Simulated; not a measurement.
Worked sum: formation energy of SiS2 (Ibam) from the elements

Subject: the formation energy of SiS2 (Ibam) from the elements. Reaction: 2 S (Fddd) + Si (diamond) → SiS2 (Ibam). Negative: the products are lower in energy. The value is per atom of the solid.

SiS2 (Ibam), 6 atoms in the cell. Conventional cell: a = 5.4130 Å, b = 9.5481 Å, c = 5.5284 Å, α = 90.00°, β = 90.00°, γ = 90.00°.

Method: PAW, neutral cells at 0 K with nuclei at rest, on structures from PBE+D3(BJ). The program runs with its PAW set soft_1. Other levels take these structures, unless marked own geometry. Larger cells are relaxed from a start prepared with the learned potential CHGNet, on a coarser mesh till forces fall under 0.03 eV/Å, which some starts already meet.

Total energies of the cells in eV, at zero smearing width. They compare only within one column; the weights balance every element.

```
cell          atoms  weight  r2SCAN+D4 (own geometry)
------------  -----  ------  ------------------------
SiS2 (Ibam)       6      +8               -4906.52417
S (Fddd)         32      −1              -28989.19384
Si (diamond)      2      −8               -1278.37007
```

r2SCAN+D4 (own geometry): 8 × (-4906.52417) − (-28989.19384) − 8 × (-1278.37007) = -36.039 eV; dividing by 48 atoms gives -0.75 eV/atom.

What follows from the r2SCAN+D4 (own geometry) value: A formula unit of SiS2 has 3 atoms, so it forms with -0.7508 × 3 = -2.252 eV, or -217.3 kJ/mol at 96.485 kJ/mol per eV.
